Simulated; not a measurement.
Consider the energy of the reaction as written. Reaction: cell B → cell A. Negative: the products are lower in energy.

Cell A: a sheet of composition Cd, 1 atom, square cell of 2.93 Å (8.6 Å²), symmetry P4/mmm, 0.0 Å thick under 16 Å of vacuum, in-plane vectors relaxed; planes from bottom to top: Cd; a model cell; spin state with PBE: run without spin, k-point mesh 20×20×1.
```
Cd
1.0
    2.92643     0.00000     0.00000
    0.00000     2.92643     0.00000
    0.00000     0.00000    16.00000
Cd
1
Direct
  0.00000   0.00000   0.50000
```

Cell B: a sheet of composition Cd laid out as a (0001) plane of Cd (hcp, P6₃/mmc), 1 atom, hexagonal cell of 3.02 Å (7.9 Å²), symmetry P6/mmm, 0.0 Å thick under 16 Å of vacuum, in-plane vectors held at the crystal's; planes from bottom to top: Cd; all atoms within 0.5 Å of the crystal's sites, so no reconstruction; a model cell; spin state with PBE: run without spin, k-point mesh 18×18×1.
```xyz
1
Lattice="3.0232 0.0000 0.0000 -1.5116 2.6182 0.0000 0.0000 0.0000 16.0000" Properties=species:S:1:pos:R:3 pbc="T T T"
Cd     0.0000     0.0000     8.0000
```

Computed with an electronic-structure code (plane waves, PAW), the program's default PAW set, cutoff 420 eV, 500 eV for r2SCAN. The structures are at rest with PBE, within the held lattices; other levels are single points on them. Neutral cells; Fermi-Dirac smearing of at most 0.10 eV in the solids, energies taken to zero width. The lattices are those relaxed with PBE or held as stated, so at other levels the solids can be strained, which adds to the spread. A dispersion term (D3(BJ), or D4 for r2SCAN) was computed beside these levels and is taken off wherever the name lacks it. Static lattices, no vibrational contributions. The cells' k-point meshes differ in density, so the last digit is unsettled. With one atom a cell, there are no other atomic positions to try; cell A started square and symmetry kept it so as its in-plane vectors relaxed, so it need not be stable against shear.

Give the value at the level r2SCAN.

0.17 eV, for cell B → cell A.

List the value at the remaining levels and say how far they part.


| Method | value (eV) | less r2SCAN |
|---|---|---|
| PBE | 0.13 | -0.04 |

The levels part by about 0.04 eV, and both put the hexagonal sheet (cell B) lower.

The program is a code for electronic structure.
